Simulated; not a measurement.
Start of a relaxation of MoP (0 0 1) on silicon (0 0 1) (film strained to the substrate, faces as cut), prepared with a machine-learned potential:

```
CELL_PARAMETERS angstrom
      5.47000     0.00000    -0.02155
      2.73500     8.20500    -0.00935
     -0.10690     2.28308    26.10076
ATOMIC_POSITIONS crystal
  Si 0.97316 0.97163 0.07588
  Si 0.29616 0.33266 0.07500
  Si 0.63647 0.65390 0.07646
  Si 0.11544 0.16879 0.03202
  Si 0.58652 0.44255 0.03410
  Si 0.65984 0.89315 0.03461
  Si 0.48938 0.95553 0.18126
  Si 0.82467 0.28885 0.18102
  Si 0.15801 0.62138 0.18292
  Si 0.64524 0.13769 0.12770
  Si 0.98001 0.47605 0.12935
  Si 0.31283 0.79878 0.12971
  Si 0.01004 0.92645 0.28660
  Si 0.34413 0.25874 0.28655
  Si 0.67691 0.59239 0.28673
  Si 0.16682 0.10766 0.23371
  Si 0.50225 0.43938 0.23433
  Si 0.83270 0.77502 0.23442
  Si 0.52880 0.89680 0.39138
  Si 0.86194 0.23045 0.39140
  Si 0.19596 0.56298 0.39140
  Si 0.68629 0.07801 0.33901
  Si 0.01995 0.41119 0.33903
  Si 0.35231 0.74477 0.33901
  Si 0.04734 0.86710 0.49507
  Si 0.37663 0.20559 0.49651
  Si 0.71376 0.53378 0.49756
  Si 0.20425 0.05053 0.44367
  Si 0.53850 0.38332 0.44423
  Si 0.87091 0.71366 0.44375
  Si 0.55613 0.84752 0.60231
  Si 0.93332 0.14645 0.59565
  Si 0.16725 0.56780 0.61031
  Si 0.71864 0.01622 0.54593
  Si 0.05680 0.35951 0.55113
  Si 0.38657 0.69073 0.54904
  Mo 0.96558 0.95670 0.72079
  Mo 0.36727 0.15299 0.72236
  Mo 0.76827 0.35830 0.72512
  Mo 0.16877 0.55718 0.72278
  Mo 0.56455 0.75929 0.71697
  P  0.67873 0.19296 0.66273
  P  0.09104 0.36711 0.66306
  P  0.50675 0.56287 0.66078
  P  0.90349 0.77248 0.65721
  P  0.26334 0.99383 0.65429
  Mo 0.99816 0.90894 0.84611
  Mo 0.39315 0.11364 0.84390
  Mo 0.78165 0.32984 0.84410
  Mo 0.17974 0.53462 0.84686
  Mo 0.59884 0.72081 0.84898
  P  0.71916 0.13422 0.78462
  P  0.12005 0.34071 0.78555
  P  0.50951 0.54969 0.78445
  P  0.90422 0.74050 0.78263
  P  0.31743 0.93103 0.78302
  Mo 0.01288 0.91155 0.97505
  Mo 0.41849 0.08677 0.96255
  Mo 0.79809 0.28981 0.96150
  Mo 0.20648 0.45495 0.97517
  Mo 0.61247 0.68546 0.97450
  P  0.74929 0.09799 0.90343
  P  0.13580 0.30819 0.90307
  P  0.51640 0.51366 0.90870
  P  0.95020 0.70215 0.91728
  P  0.33749 0.89830 0.90885
```

Method: PBE (plane waves to 420 eV, PAW). Spin–orbit coupling is left out; the runs are not spin-polarised. Its k-point mesh 5×3×1, Fermi–Dirac width 0.05 eV.

Held fixed: cell quantities a, b, gamma; free forces relaxed under 0.04 eV/Å.

**Question.** What does it relax into, and how much energy is released?

**Answer.** The energy falls by 1.590 eV, and the end has space group P1.

```
CELL_PARAMETERS angstrom
      5.46974    -0.00020    -0.05768
      2.73420     8.20440    -0.11932
     -0.27841     1.99055    26.34856
ATOMIC_POSITIONS crystal
  Si 0.97410 0.97371 0.07846
  Si 0.29926 0.33669 0.07930
  Si 0.63281 0.65424 0.07915
  Si 0.13229 0.16421 0.03458
  Si 0.58717 0.43875 0.03170
  Si 0.66205 0.88863 0.03316
  Si 0.48736 0.96593 0.18063
  Si 0.82527 0.30096 0.18087
  Si 0.15607 0.63255 0.18688
  Si 0.64689 0.14400 0.12851
  Si 0.98257 0.48762 0.13202
  Si 0.30775 0.80012 0.13224
  Si 0.00905 0.94755 0.28631
  Si 0.34585 0.27548 0.28624
  Si 0.67667 0.61275 0.28680
  Si 0.16741 0.12235 0.23328
  Si 0.50608 0.45205 0.23527
  Si 0.82688 0.79338 0.23522
  Si 0.53081 0.92403 0.39071
  Si 0.86426 0.25877 0.38988
  Si 0.20011 0.58874 0.38994
  Si 0.68851 0.10061 0.33878
  Si 0.02304 0.43415 0.33774
  Si 0.35200 0.76897 0.33842
  Si 0.04984 0.90325 0.49102
  Si 0.38305 0.24010 0.49549
  Si 0.72310 0.56620 0.49477
  Si 0.20719 0.08454 0.44213
  Si 0.54392 0.41277 0.44250
  Si 0.87626 0.74260 0.44140
  Si 0.56669 0.87487 0.59674
  Si 0.94604 0.17693 0.59870
  Si 0.20015 0.57796 0.59991
  Si 0.72998 0.05101 0.54403
  Si 0.05737 0.38897 0.55036
  Si 0.38740 0.72561 0.54341
  Mo 0.96487 0.92292 0.72031
  Mo 0.36081 0.12788 0.72375
  Mo 0.75725 0.33061 0.72809
  Mo 0.15577 0.52748 0.72610
  Mo 0.56276 0.72385 0.72389
  P  0.68930 0.15359 0.66645
  P  0.07339 0.33905 0.66819
  P  0.48811 0.53161 0.66640
  P  0.88873 0.74221 0.65564
  P  0.25894 0.97781 0.65432
  Mo 0.98942 0.89609 0.84582
  Mo 0.38825 0.09445 0.84454
  Mo 0.78458 0.30410 0.84543
  Mo 0.17965 0.50827 0.84702
  Mo 0.58613 0.70337 0.84782
  P  0.71617 0.10883 0.78533
  P  0.11727 0.31431 0.78669
  P  0.50456 0.52128 0.78697
  P  0.90366 0.71475 0.78502
  P  0.31006 0.90871 0.78309
  Mo 0.99577 0.89487 0.96802
  Mo 0.40833 0.06813 0.96269
  Mo 0.81400 0.27672 0.96306
  Mo 0.21714 0.45841 0.96870
  Mo 0.60963 0.67830 0.97069
  P  0.73556 0.08868 0.90638
  P  0.14158 0.28801 0.90533
  P  0.52965 0.49206 0.90886
  P  0.94297 0.68535 0.91464
  P  0.33368 0.88085 0.90939
```
